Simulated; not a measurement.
## Al: strain tensor (xx, yy, zz, yz, xz, xy) = (+1.33, +0.97, +1.40, +0.33, +0.77, +1.20) %

Base system: Al in the fcc (Cu type) structure (space group Fm-3m, No. 225; a = 4.040 Å). Axes: x, y, z lie along the cube axes.

Perturbation: strain tensor (xx, yy, zz, yz, xz, xy) = (+1.33, +0.97, +1.40, +0.33, +0.77, +1.20) %; the atoms relax in the strained cell.

Calculations: PBE/PAW, no spin-orbit coupling. Γ-centred 20×20×20 mesh, Fermi–Dirac width 0.05 eV.

The volume per atom rises by 0.61 Å³ to 17.10 Å³ and the space group becomes P-1 (No. 2) (base: Fm-3m (No. 225)). The energy increases by 6.2 meV/atom and the pressure (mean of the normal stresses, compression positive) goes from zero to -2.5 GPa. The band gap remains zero and the stress (xx, yy, zz, yz, xz, xy; compression positive) comes out as (-2.3, -2.5, -2.7, -0.2, -0.3, -0.7) GPa (rough).

Final structure:

```yaml
crystal:
  lattice:
    - [0.03960, 2.04640, 2.05509]
    - [2.06256, 0.03071, 2.06398]
    - [2.07125, 2.06398, 0.02202]
  atoms:
    - { symbol: Al, position: [0.00000, 0.00000, 0.00000] }
```

Without a gap, meshes like the base's 20×20×20 leave anisotropic stresses uncertain by several tenths of a GPa, and small strain energies with them. Stability against distortions was not tested.
